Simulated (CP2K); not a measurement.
**A short convergence ladder for LiI (I4mm, 2 atoms in the cell)**

```
CELL_PARAMETERS angstrom
      4.27807     0.00000     0.00000
      2.13903     3.70491     0.00000
      2.13903     1.23497     3.49303
ATOMIC_POSITIONS crystal
  Li 0.00826 0.00826 0.99174
  I  0.50000 0.50000 0.50000
```

Base method: PBE, GPW, DZVP-MOLOPT-SR-GTH basis, GTH-PBE potentials (GTH_POTENTIALS) run with CP2K 2026.2.

Base settings: CUTOFF = 400 Ry; REL_CUTOFF = 50 Ry; SMEAR/METHOD = FERMI_DIRAC; ELECTRONIC_TEMPERATURE = 580.23 K; KPOINTS/SCHEME = MONKHORST-PACK 3 3 3; XC_FUNCTIONAL = PBE; Li/BASIS_SET = DZVP-MOLOPT-SR-GTH; Li/POTENTIAL = GTH-PBE-q3; I/BASIS_SET = DZVP-MOLOPT-SR-GTH; I/POTENTIAL = GTH-PBE-q7.

**The width of Fermi-Dirac smearing**

The mesh stays at the base's, so the ladder's end is converged at best in this setting alone.

Only quantities that move along the ladder and can be compared are tabulated; the gap is left out on so coarse a mesh.

```csv
ELECTRONIC_TEMPERATURE,free energy less the last step's (meV/atom),pressure (GPa)
11604.5 K,-165.91,1.67
5802.26 K,-5.29,0.88
2320.9 K,0.00,0.82
1160.45 K,0.00,0.82
232.09 K,0.00,0.82
```

Widest ELECTRONIC_TEMPERATURE that holds the pressure within 0.2 GPa of the last step, with all finer ones: 5802.26 K; the step before is off by 0.85 GPa.

Widest ELECTRONIC_TEMPERATURE that holds the free energy within 1 meV/atom of the last step, with all finer ones: 2320.9 K; the step before is off by 5.3 meV/atom.

On the base run: the starting cell has typed, rounded lattice constants, without a prior relaxation at this level. Its lattice was rescaled by up to half a per cent. One atom was moved a little off its site on purpose. Values carry the incompleteness of an atom-centred basis.
